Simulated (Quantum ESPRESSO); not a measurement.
Worked example: self-consistent single point of ZrO2 (I4mm, 3 atoms in the cell) in Quantum ESPRESSO.

Method: PBE, SSSP 1.1.2 efficiency (PBE) pseudopotentials (plane waves; Quantum ESPRESSO).

```
CELL_PARAMETERS angstrom
      0.00000     2.55773     2.55773
      2.55773     0.00000     2.55773
      2.55773     2.55773     0.00000
ATOMIC_POSITIONS crystal
  Zr 0.00977 0.00977 0.99023
  O  0.25000 0.25000 0.25000
  O  0.75000 0.75000 0.75000
```

Reference input (self-consistent single point, DFT, PBE, plane waves, SSSP 1.1.2 efficiency (PBE) pseudopotentials): ecutwfc = 55 Ry; ecutrho = 440 Ry; occupations = smearing; smearing = fd; degauss = 0.000734986 Ry; potentials = {Zr: Zr_pbe_v1.uspp.F.UPF, O: O.pbe-n-kjpaw_psl.0.1.UPF}; K_POINTS = automatic 4 4 4 0 0 0; conv_thr = 1e-11 Ry; mixing_beta = 0.4. This run's input differs from it in these lines:

```diff
@@ -30,3 +30,3 @@
 K_POINTS automatic
-4 4 4  0 0 0
+11 11 11  0 0 0
 CELL_PARAMETERS angstrom
```

Output (repeated stretches shortened):

```
     Self-consistent Calculation

     iteration #  1     ecut=    55.00 Ry     beta= 0.40

     negative rho (up, down):  6.349E-02 0.000E+00

     total energy              =    -182.62191185 Ry
     estimated scf accuracy    <       1.12432541 Ry

     iteration #  2     ecut=    55.00 Ry     beta= 0.40

     negative rho (up, down):  6.460E-02 0.000E+00

     total energy              =    -182.92560488 Ry
     estimated scf accuracy    <       0.09469233 Ry

     iteration #  3     ecut=    55.00 Ry     beta= 0.40

     negative rho (up, down):  6.706E-02 0.000E+00

     total energy              =    -182.93802421 Ry
     estimated scf accuracy    <       0.01146110 Ry

   [... 9 blocks of this kind left out ...]

     iteration # 13     ecut=    55.00 Ry     beta= 0.40

     negative rho (up, down):  6.655E-02 0.000E+00

     total energy              =    -182.93979640 Ry
     estimated scf accuracy    <          3.6E-10 Ry

     iteration # 14     ecut=    55.00 Ry     beta= 0.40

     negative rho (up, down):  6.655E-02 0.000E+00
     End of self-consistent calculation

     Number of k-points >= 100: set verbosity='high' to print the bands.

     the Fermi energy is    14.1024 ev

!    total energy              =    -182.93979640 Ry
     estimated scf accuracy    <          8.7E-12 Ry
     smearing contrib. (-TS)   =       0.00000000 Ry
     internal energy E=F+TS    =    -182.93979640 Ry

     convergence has been achieved in  14 iterations

     negative rho (up, down):  6.655E-02 0.000E+00

     Forces acting on atoms (cartesian axes, Ry/au):

     atom    1 type  1   force =     0.00000000    0.00000000   -0.00817605
     atom    2 type  2   force =     0.00000000    0.00000000    0.00408802
     atom    3 type  2   force =     0.00000000    0.00000000    0.00408802

     Total force =     0.010014     Total SCF correction =     0.000001

     negative rho (up, down):  6.655E-02 0.000E+00
          total   stress  (Ry/bohr**3)                   (kbar)     P=       -1.51
  -0.00001015   0.00000000   0.00000000           -1.49        0.00        0.00
   0.00000000  -0.00001015  -0.00000000            0.00       -1.49       -0.00
   0.00000000  -0.00000000  -0.00001051            0.00       -0.00       -1.55

   JOB DONE.
```

The run converged in 14 iterations. Against the reference run the free energy hardly moves (within 1 meV/atom), the pressure stays at -0.15 GPa, the largest force hardly changes (0.209 to 0.210 eV/Å) and the gap on the mesh goes from 3.308 to 3.341 eV. That rise is no better convergence: the odd 11×11×11 mesh skips the zone-boundary points that the 4×4×4 mesh holds, and so misses a higher valence state. The smaller gap is the closer one to the true gap at this level.

The starting cell has typed, rounded lattice constants, without a prior relaxation at this level. Its lattice was rescaled by up to half a per cent. The Zr atom was moved a little off its site in the cubic fluorite structure on purpose, which lowers the symmetry to I4mm.

Cost on one core of a shared machine: roughly 40 s.
